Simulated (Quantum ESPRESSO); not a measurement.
**A self-consistent single point of BeH₈SO₈ (I-4c2, 36 atoms in the cell) with Quantum ESPRESSO**

Method: PBEsol, GBRV 1.5 ultrasoft (PBESOL) pseudopotentials (plane waves; Quantum ESPRESSO).

This input was run:

```fortran
&CONTROL
 calculation = 'scf'
 prefix = 'pwscf'
 outdir = './out'
 pseudo_dir = './'
 tprnfor = .true.
 tstress = .true.
/
&SYSTEM
 ibrav = 7
 celldm(1) = 15.26917984
 celldm(3) = 1.3369945082
 nat = 36
 ntyp = 4
 ecutwfc = 40
 ecutrho = 200
 occupations = 'smearing'
 smearing = 'marzari-vanderbilt'
 degauss = 0.0073499
/
&ELECTRONS
 conv_thr = 1e-10
 mixing_beta = 0.4
/
ATOMIC_SPECIES
Be     9.0122  be_pbesol_v1.4.uspp.F.UPF
S     32.0600  s_pbesol_v1.4.uspp.F.UPF
O     15.9990  o_pbesol_v1.2.uspp.F.UPF
H      1.0080  h_pbesol_v1.4.uspp.F.UPF
ATOMIC_POSITIONS {angstrom}
Be   -4.04005100    0.00000000    2.70076300
Be    0.00000000    4.04005100    2.70076300
S     0.00000000    0.00000000    0.00000000
S     0.00000000    0.00000000    5.40152600
O    -0.68381903    1.01849686    0.84479867
O    -7.06160514    0.68381903   -0.84479867
O    -3.35623197    3.02155414    6.24632467
O     3.02155414    3.35623197    4.55672733
O    -4.72387003    3.02155414    0.84479867
O    -3.02155414    3.35623197   -0.84479867
O     0.68381903    1.01849686    6.24632467
O    -1.01849686    0.68381903    4.55672733
O    -3.19681156    1.10454994    1.85283145
O    -2.93550106   -0.84323945    3.54869455
O    -4.88329045   -1.10454994    1.85283145
O    -5.14460094    0.84323945    3.54869455
O     0.84323945    2.93550106    1.85283145
O     1.10454994    4.88329045    3.54869455
O    -0.84323945    5.14460094    1.85283145
O    -1.10454994    3.19681156    3.54869455
H    -3.70634279    1.86084749    1.42276195
H    -2.17920351   -0.33370821    3.97876405
H    -0.33370821    2.17920351    6.82428795
H    -1.86084749    4.37375921   -1.42276195
H     0.33370821    2.17920351    1.42276195
H     1.86084749    4.37375921    3.97876405
H    -0.33370821    5.90089849    1.42276195
H    -1.86084749    3.70634279    3.97876405
H    -2.28747688    1.01486081    1.46813477
H    -3.02519019   -1.75257412    3.93339123
H    -5.79262512   -1.01486081    1.46813477
H    -5.05491181    1.75257412    3.93339123
H    -2.28747688   -1.01486081    6.86966077
H    -3.02519019    1.75257412   -1.46813477
H    -1.75257412    5.05491181    1.46813477
H    -1.01486081    2.28747688    3.93339123
K_POINTS {automatic}
3 3 3  0 0 0
```

Output (repeated stretches shortened):

```
     G-vector sticks info
     --------------------
     sticks:   dense  smooth     PW     G-vecs:    dense   smooth      PW
     Sum        3103    2473    675               113745    81225   11585

     bravais-lattice index     =            7
     lattice parameter (alat)  =      15.2692  a.u.
     unit-cell volume          =    2379.8345 (a.u.)^3
     number of atoms/cell      =           36
     number of atomic types    =            4
     number of electrons       =       132.00
     number of Kohn-Sham states=           79
     kinetic-energy cutoff     =      40.0000  Ry
     charge density cutoff     =     200.0000  Ry
     scf convergence threshold =      1.0E-10
     mixing beta               =       0.4000
     number of iterations used =            8  plain     mixing
     Exchange-correlation= SLA  PW   PSX  PSC
                           (   1   4  10   8   0   0   0)

     crystal axes: (cart. coord. in units of alat)
               a(1) = (   0.500000  -0.500000   0.668497 )
               a(2) = (   0.500000   0.500000   0.668497 )
               a(3) = (  -0.500000  -0.500000   0.668497 )

     reciprocal axes: (cart. coord. in units 2 pi/alat)
               b(1) = (  1.000000 -1.000000  0.000000 )
               b(2) = (  0.000000  1.000000  0.747946 )
               b(3) = ( -1.000000  0.000000  0.747946 )

     ./be_pbesol_v1.4.uspp.F.UPF
     Pseudo is Ultrasoft, Zval =  4.0
     Using radial grid of  769 points,  6 beta functions with:
     Q(r) pseudized with 10 coefficients,  rinner =    1.000   1.000   1.000
                                                       1.000   1.000

     ./s_pbesol_v1.4.uspp.F.UPF
     Pseudo is Ultrasoft + core correction, Zval =  6.0
     Using radial grid of  907 points,  6 beta functions with:
     Q(r) pseudized with  8 coefficients,  rinner =    1.300   1.300   1.300
                                                       1.300   1.300

   [... lines left out ...]
   [... 25 lines left out ...]
        32        H      tau(  32) = (  -0.6256000   0.2169000   0.4867997  )
        33        H      tau(  33) = (  -0.2831000  -0.1256000   0.8501948  )
        34        H      tau(  34) = (  -0.3744000   0.2169000  -0.1816976  )
        35        H      tau(  35) = (  -0.2169000   0.6256000   0.1816976  )
        36        H      tau(  36) = (  -0.1256000   0.2831000   0.4867997  )

     number of k points=     6  Marzari-Vanderbilt smearing, width (Ry)=  0.0073
                       cart. coord. in units 2pi/alat
        k(    1) = (   0.0000000   0.0000000   0.0000000), wk =   0.0740741
        k(    2) = (  -0.3333333   0.0000000   0.2493154), wk =   0.5925926
        k(    3) = (  -0.3333333   0.3333333   0.4986308), wk =   0.5925926
        k(    4) = (   0.3333333   0.3333333  -0.0000000), wk =   0.2962963
        k(    5) = (   0.0000000   0.0000000   0.4986308), wk =   0.1481481
        k(    6) = (   0.6666667   0.0000000  -0.0000000), wk =   0.2962963

     Dense  grid:   113745 G-vectors     FFT dimensions: (  72,  72,  72)

     Smooth grid:    81225 G-vectors     FFT dimensions: (  60,  60,  60)

     Initial potential from superposition of free atoms

     starting charge     131.9994, renormalised to     132.0000
     Self-consistent Calculation

     iteration #  1     ecut=    40.00 Ry     beta= 0.40
     Davidson diagonalization with overlap
     ethr =  1.00E-02,  avg # of iterations =  4.0

     total energy              =    -638.41216251 Ry
     estimated scf accuracy    <       5.00094839 Ry

     iteration #  2     ecut=    40.00 Ry     beta= 0.40
     Davidson diagonalization with overlap
     ethr =  3.79E-03,  avg # of iterations =  2.0

     total energy              =    -639.56347734 Ry
     estimated scf accuracy    <       0.22249336 Ry

     iteration #  3     ecut=    40.00 Ry     beta= 0.40
     Davidson diagonalization with overlap
     ethr =  1.69E-04,  avg # of iterations =  9.5

     total energy              =    -639.56364630 Ry
     estimated scf accuracy    <       0.07547822 Ry

   [... 8 blocks of this kind left out ...]

     iteration # 12     ecut=    40.00 Ry     beta= 0.40
     Davidson diagonalization with overlap
     ethr =  4.34E-13,  avg # of iterations =  3.5

     total energy              =    -639.57265171 Ry
     estimated scf accuracy    <          2.7E-10 Ry

     iteration # 13     ecut=    40.00 Ry     beta= 0.40
     Davidson diagonalization with overlap
     ethr =  2.01E-13,  avg # of iterations =  2.2
     End of self-consistent calculation

          k = 0.0000 0.0000 0.0000 ( 10177 PWs)   bands (ev):

   -96.3231 -96.3231 -22.6517 -22.6264 -19.5586 -19.5082 -19.3319 -19.3319
   -19.1832 -19.1700 -19.1700 -19.0889 -18.4440 -18.4440 -18.3400 -18.2488
   -18.2488 -18.1350  -8.9768  -8.5687  -7.9231  -7.9231  -7.9118  -7.7723
    -7.7012  -7.7012  -7.1423  -6.4274  -6.2370  -6.2370  -6.0599  -5.9646
    -5.8479  -5.5249  -5.2959  -5.2959  -5.1824  -5.1824  -4.8212  -4.3694
    -4.3040  -4.3040  -3.2042  -2.8497  -2.6348  -2.3403  -2.3330  -2.3330
    -2.2445  -2.1897  -2.1571  -2.1571  -1.9929  -1.9876  -1.8564  -1.7023
    -1.5617  -1.5617  -1.2630  -1.2630  -0.8366  -0.4256  -0.3552  -0.3552
    -0.2397  -0.2397   5.2529   8.2199   8.2199   8.5785   8.6392   8.7561
     8.7561   8.7848   8.9613   9.0755   9.0755   9.1487   9.1487

          k =-0.3333 0.0000 0.2493 ( 10152 PWs)   bands (ev):

   -96.3231 -96.3231 -22.6446 -22.6320 -19.5987 -19.5636 -19.2874 -19.2679
   -19.2055 -19.2000 -19.1159 -19.1067 -18.4085 -18.3890 -18.3397 -18.2962
   -18.2435 -18.1805  -8.9804  -8.7635  -7.8963  -7.8926  -7.8554  -7.7383
    -7.6015  -7.4634  -7.2583  -6.6022  -6.3875  -6.3523  -6.0451  -5.9947
    -5.7606  -5.5549  -5.3274  -5.2713  -4.9414  -4.9199  -4.7171  -4.5303
    -4.4335  -4.3211  -3.0729  -2.7705  -2.6531  -2.4803  -2.3791  -2.3773
    -2.2906  -2.2111  -2.1875  -2.1691  -1.9815  -1.9753  -1.9274  -1.8516
    -1.4754  -1.4364  -1.3099  -1.2917  -0.6662  -0.5265  -0.3382  -0.3380
    -0.2569  -0.2566   5.8859   7.2914   8.2398   8.2993   8.4808   8.4814
     8.5949   8.6274   8.8948   8.9135   9.0527   9.1987   9.4932

   [... 4 blocks of this kind left out ...]

     the Fermi energy is     3.7682 ev

!    total energy              =    -639.57265171 Ry
     estimated scf accuracy    <          3.1E-11 Ry
     smearing contrib. (-TS)   =       0.00000000 Ry
     internal energy E=F+TS    =    -639.57265171 Ry

     The total energy is F=E-TS. E is the sum of the following terms:
     one-electron contribution =    -451.08698840 Ry
     hartree contribution      =     268.21821925 Ry
   [... lines left out ...]

     convergence has been achieved in  13 iterations

     Forces acting on atoms (cartesian axes, Ry/au):

     atom    1 type  1   force =     0.00000000   -0.00000000    0.00000000
     atom    2 type  1   force =    -0.00000000   -0.00000000    0.00000000
     atom    3 type  2   force =    -0.00000000    0.00000000   -0.00000000
     atom    4 type  2   force =     0.00000000   -0.00000000   -0.00000000
     atom    5 type  3   force =    -0.00246867    0.00944448    0.00461722
     atom    6 type  3   force =     0.00944448    0.00246867   -0.00461722
   [... 25 lines left out ...]
     atom   32 type  4   force =     0.00328701    0.02741348    0.01198855
     atom   33 type  4   force =     0.02741348    0.00328701   -0.01198855
     atom   34 type  4   force =    -0.00328701    0.02741348    0.01198855
     atom   35 type  4   force =    -0.02741348   -0.00328701   -0.01198855
     atom   36 type  4   force =     0.00328701   -0.02741348    0.01198855

     Total force =     0.133541     Total SCF correction =     0.000020

          total   stress  (Ry/bohr**3)                   (kbar)     P=        1.70
   0.00001062   0.00000000   0.00000000            1.56        0.00        0.00
   0.00000000   0.00001062  -0.00000000            0.00        1.56       -0.00
  -0.00000000   0.00000000   0.00001339           -0.00        0.00        1.97

   JOB DONE.
```

The run converged in 13 iterations.

The starting cell comes from a database of published, mostly measured structures (it also holds non-ambient and calculated ones), without a prior relaxation at this level. Its lattice was rescaled by a random factor within 2.5 % of one.

Cost on one core of a shared machine: roughly 3 min.
